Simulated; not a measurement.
System: ZrO2 (Pbca, No. 61, 24 atoms in the cell; start mp-1190186; a measured phase of this formula has another space group). Method: PBEsol (PAW).

Run with plane-wave cutoff 520 eV, 8×4×6 k mesh (along the axes of the cell as run), Fermi–Dirac smearing 0.01 eV, scalar-relativistic PAW data made under PBE.

Cell (relaxed with PBEsol):

```cif
data_O16Zr8
_chemical_formula_sum 'Zr8 O16'
_space_group_name_H-M_alt 'P 1'
_space_group_IT_number 1
_cell_length_a 5.07147
_cell_length_b 10.04378
_cell_length_c 5.24857
_cell_angle_alpha 90.000
_cell_angle_beta 90.000
_cell_angle_gamma 90.000
loop_
_space_group_symop_operation_xyz
  'x, y, z'
loop_
_atom_site_label
_atom_site_type_symbol
_atom_site_fract_x
_atom_site_fract_y
_atom_site_fract_z
_atom_site_occupancy
Zr1 Zr 0.75258 0.38469 0.96503 1
Zr2 Zr 0.24742 0.61531 0.03497 1
Zr3 Zr 0.74742 0.61531 0.46503 1
Zr4 Zr 0.25258 0.38469 0.53497 1
Zr5 Zr 0.25258 0.11531 0.03497 1
Zr6 Zr 0.74742 0.88469 0.96503 1
Zr7 Zr 0.24742 0.88469 0.53497 1
Zr8 Zr 0.75258 0.11531 0.46503 1
O1 O 0.62789 0.29014 0.62497 1
O2 O 0.37211 0.70986 0.37503 1
O3 O 0.87211 0.70986 0.12497 1
O4 O 0.12789 0.29014 0.87503 1
O5 O 0.12789 0.20986 0.37503 1
O6 O 0.87211 0.79014 0.62497 1
O7 O 0.37211 0.79014 0.87503 1
O8 O 0.62789 0.20986 0.12497 1
O9 O 0.99770 0.47741 0.26121 1
O10 O 0.00230 0.52259 0.73879 1
O11 O 0.50230 0.52259 0.76121 1
O12 O 0.49770 0.47741 0.23879 1
O13 O 0.49770 0.02259 0.73879 1
O14 O 0.50230 0.97741 0.26121 1
O15 O 0.00230 0.97741 0.23879 1
O16 O 0.99770 0.02259 0.76121 1
```

Give the computed band gap and smallest direct gap on the k points sampled.


band gap: 3.74 eV
smallest direct gap on the k points sampled: 3.87 eV

Spin–orbit coupling is not included.

Computed values are for the static lattice.

The result took about 6 core-minutes (a rough figure).

A start named mp-… is a Materials Project structure, which need not be a measured phase.
